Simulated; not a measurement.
# Response to strain in MgSe

Take MgSe in the rock salt structure (space group Fm-3m, No. 225; a = 5.508 Å) as the base. Axes: x, y, z lie along the cube axes.

Strains are applied to the cell and any free atomic positions relax.

Calculations: PBE (PAW, no SOC).

| change | volume per atom | electron mass | band gap | gap character |
|---|---|---|---|---|
| base | 20.89 Å³ | 0.48 mₑ along k, 0.24 mₑ across (at X) | 1.77 eV | – |
| uniaxial strain ε_zz = −3.00 % | 20.26 Å³ | 0.45 mₑ along k, 0.25 mₑ across (at X) | 1.69 eV | indirect, Γ → M |
| uniaxial strain ε_zz = −2.50 % | 20.37 Å³ | 0.46 mₑ along k, 0.25 mₑ across (at X) | 1.70 eV | indirect, Γ → M |
| uniaxial strain ε_zz = −2.00 % | 20.47 Å³ | 0.46 mₑ along k, 0.24 mₑ across (at X) | (withheld) | indirect, Γ → M |
| uniaxial strain ε_zz = −1.50 % | 20.57 Å³ | 0.47 mₑ along k, 0.24 mₑ across (at X) | (withheld) | indirect, Γ → M |
| uniaxial strain ε_zz = −1.00 % | 20.68 Å³ | 0.47 mₑ along k, 0.24 mₑ across (at X) | (withheld) | indirect, Γ → M |
| uniaxial strain ε_zz = −0.50 % | 20.78 Å³ | 0.47 mₑ along k, 0.24 mₑ across (at X) | 1.76 eV | indirect, Γ → M |
| uniaxial strain ε_zz = +1.00 % | 21.10 Å³ | 0.47 mₑ along k, 0.24 mₑ across (at X) | 1.71 eV | indirect, Γ → X |
| uniaxial strain ε_zz = +1.50 % | 21.20 Å³ | 0.47 mₑ along k, 0.24 mₑ across (at X) | 1.68 eV | indirect, Γ → X |
| uniaxial strain ε_zz = +3.00 % | 21.51 Å³ | 0.46 mₑ along k, 0.24 mₑ across (at X) | 1.60 eV | indirect, Γ → X |

Task: Some entries are withheld; estimate them.

Result: 
- uniaxial strain ε_zz = −2.00 %, band gap: 1.72 eV
- uniaxial strain ε_zz = −1.50 %, band gap: 1.73 eV
- uniaxial strain ε_zz = −1.00 %, band gap: 1.74 eV

Effective masses come from finite differences of ±0.01 Å⁻¹. Along k means along the line from Γ to the band edge. Whether these cells are dynamically stable was not tested. k-point labels follow each cell's own Brillouin zone.
